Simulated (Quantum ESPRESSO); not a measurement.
## Input and output of a self-consistent single point for MgH2 (P4_2/mnm, 6 atoms in the cell) (Quantum ESPRESSO)

Level of theory: PBE, GBRV 1.5 ultrasoft (PBE) pseudopotentials (plane waves; Quantum ESPRESSO).

This input was run:

```fortran
&control
   calculation = 'scf',
   prefix = 'MgH2',
   outdir = './tmp/',
   pseudo_dir = './',
   tprnfor = .true.,
   tstress = .true.,
/
&system
   ibrav = 0,
   nat = 6,
   ntyp = 2,
   ecutwfc = 40,
   ecutrho = 200,
   occupations = 'fixed',
   nbnd = 20,
/
&electrons
   conv_thr = 1e-8,
/
ATOMIC_SPECIES
Mg    24.3050  mg_pbe_v1.4.uspp.F.UPF
H      1.0080  h_pbe_v1.4.uspp.F.UPF
CELL_PARAMETERS angstrom
   4.5322010000     0.0000000000     0.0000000000
   0.0000000000     4.5322010000     0.0000000000
   0.0000000000     0.0000000000     3.0296470000
ATOMIC_POSITIONS crystal
Mg    0.5000000000    0.5000000000    0.5000000000
Mg    0.0000000000    0.0000000000    0.0000000000
H     0.6955700000    0.6955700000    0.0000000000
H     0.3044300000    0.3044300000    0.0000000000
H     0.8044300000    0.1955700000    0.5000000000
H     0.1955700000    0.8044300000    0.5000000000
K_POINTS automatic
6 6 9  0 0 0
```

Output, abridged:

```
     Message from routine setup:
     using ibrav=0 with symmetry is DISCOURAGED, use correct ibrav instead
     G-vector sticks info
     --------------------
     sticks:   dense  smooth     PW     G-vecs:    dense   smooth      PW
     Sum        1177     941    293                20025    14395    2481

     bravais-lattice index     =            0
     lattice parameter (alat)  =       8.5646  a.u.
     unit-cell volume          =     419.9591 (a.u.)^3
     number of atoms/cell      =            6
     number of atomic types    =            2
     number of electrons       =        24.00
     number of Kohn-Sham states=           20
     kinetic-energy cutoff     =      40.0000  Ry
     charge density cutoff     =     200.0000  Ry
     scf convergence threshold =      1.0E-08
     mixing beta               =       0.7000
     number of iterations used =            8  plain     mixing
     Exchange-correlation=  SLA  PW   PBX  PBC
                           (   1   4   3   4   0   0   0)

     crystal axes: (cart. coord. in units of alat)
               a(1) = (   1.000000   0.000000   0.000000 )
               a(2) = (   0.000000   1.000000   0.000000 )
               a(3) = (   0.000000   0.000000   0.668471 )

     reciprocal axes: (cart. coord. in units 2 pi/alat)
               b(1) = (  1.000000  0.000000  0.000000 )
               b(2) = (  0.000000  1.000000  0.000000 )
               b(3) = (  0.000000  0.000000  1.495950 )

     ./mg_pbe_v1.4.uspp.F.UPF
     Pseudo is Ultrasoft, Zval = 10.0
     Using radial grid of  821 points,  7 beta functions with:
     Q(r) pseudized with  8 coefficients,  rinner =    1.200   1.200   1.200
                                                       1.200   1.200

     ./h_pbe_v1.4.uspp.F.UPF
     Pseudo is Ultrasoft, Zval =  1.0
     Using radial grid of  615 points,  2 beta functions with:
     Q(r) pseudized with  8 coefficients,  rinner =    0.700

     atomic species   valence    mass     pseudopotential
     Mg               10.00    24.30500     Mg( 1.00)
     H                 1.00     1.00800     H ( 1.00)

     16 Sym. Ops., with inversion, found ( 8 have fractional translation)

   Cartesian axes

     site n.     atom                  positions (alat units)
         1        Mg     tau(   1) = (   0.5000000   0.5000000   0.3342357  )
         2        Mg     tau(   2) = (   0.0000000   0.0000000   0.0000000  )
         3        H      tau(   3) = (   0.6955700   0.6955700   0.0000000  )
         4        H      tau(   4) = (   0.3044300   0.3044300   0.0000000  )
         5        H      tau(   5) = (   0.8044300   0.1955700   0.3342357  )
         6        H      tau(   6) = (   0.1955700   0.8044300   0.3342357  )

     number of k points=    50
                       cart. coord. in units 2pi/alat
        k(    1) = (   0.0000000   0.0000000   0.0000000), wk =   0.0061728
        k(    2) = (   0.0000000   0.0000000   0.1662167), wk =   0.0123457
        k(    3) = (   0.0000000   0.0000000   0.3324334), wk =   0.0123457
   [... 47 lines left out ...]

     Dense  grid:    20025 G-vectors     FFT dimensions: (  40,  40,  30)

     Smooth grid:    14395 G-vectors     FFT dimensions: (  36,  36,  24)

     Initial potential from superposition of free atoms

     starting charge      23.3995, renormalised to      24.0000

     Self-consistent Calculation

     iteration #  1     ecut=    40.00 Ry     beta= 0.70
     Davidson diagonalization with overlap
     ethr =  1.00E-02,  avg # of iterations =  7.0

     total energy              =    -255.29642598 Ry
     estimated scf accuracy    <       0.55377922 Ry

     iteration #  2     ecut=    40.00 Ry     beta= 0.70
     Davidson diagonalization with overlap
     ethr =  2.31E-03,  avg # of iterations =  2.0

     total energy              =    -255.39225303 Ry
     estimated scf accuracy    <       0.01043953 Ry

     iteration #  3     ecut=    40.00 Ry     beta= 0.70
     Davidson diagonalization with overlap
     ethr =  4.35E-05,  avg # of iterations =  3.9

     total energy              =    -255.39350246 Ry
     estimated scf accuracy    <       0.00035538 Ry

   [... 2 blocks of this kind left out ...]

     iteration #  6     ecut=    40.00 Ry     beta= 0.70
     Davidson diagonalization with overlap
     ethr =  1.23E-09,  avg # of iterations =  2.0

     total energy              =    -255.39353451 Ry
     estimated scf accuracy    <       0.00000002 Ry

     iteration #  7     ecut=    40.00 Ry     beta= 0.70
     Davidson diagonalization with overlap
     ethr =  8.69E-11,  avg # of iterations =  2.0

     End of self-consistent calculation

          k = 0.0000 0.0000 0.0000 (  1835 PWs)   bands (ev):

   -72.0946 -72.0938 -38.8778 -38.8778 -38.8591 -38.8591 -38.8422 -38.8398
    -4.8152   0.1181   0.1181   1.1070   6.2958   6.5189  10.6448  10.6448
    12.4741  12.7229  13.6618  16.4558

          k = 0.0000 0.0000 0.1662 (  1799 PWs)   bands (ev):

   -72.0944 -72.0936 -38.8772 -38.8772 -38.8588 -38.8588 -38.8459 -38.8436
    -4.6317   0.2392   0.2392   1.1120   6.4972   6.5892  10.5829  10.7552
    10.7552  12.3071  14.2425  14.2425

   [... 48 blocks of this kind left out ...]

     highest occupied, lowest unoccupied level (ev):     1.5457    5.4141

!    total energy              =    -255.39353451 Ry
     estimated scf accuracy    <          3.6E-10 Ry

     The total energy is the sum of the following terms:
     one-electron contribution =    -221.25883893 Ry
     hartree contribution      =     106.55886889 Ry
     xc contribution           =     -36.71585107 Ry
     ewald contribution        =    -103.97771340 Ry

     convergence has been achieved in   7 iterations

     Forces acting on atoms (cartesian axes, Ry/au):

     atom    1 type  1   force =     0.00000000    0.00000000   -0.00000000
     atom    2 type  1   force =     0.00000000    0.00000000    0.00000000
     atom    3 type  2   force =    -0.00007759   -0.00007759    0.00000000
     atom    4 type  2   force =     0.00007759    0.00007759    0.00000000
     atom    5 type  2   force =     0.00007759   -0.00007759   -0.00000000
     atom    6 type  2   force =    -0.00007759    0.00007759   -0.00000000

     Total force =     0.000219     Total SCF correction =     0.000000

          total   stress  (Ry/bohr**3)                   (kbar)     P=       -6.41
  -0.00003437   0.00000000   0.00000000           -5.06        0.00        0.00
   0.00000000  -0.00003437   0.00000000            0.00       -5.06        0.00
   0.00000000   0.00000000  -0.00006190            0.00        0.00       -9.11

   JOB DONE.
```

The run converged in 7 iterations.

The starting cell comes from a database of computed structures (which also holds hypothetical and non-ambient phases and stackings), without a prior relaxation at this level. Its lattice was rescaled by a random factor within 2.5 % of one.
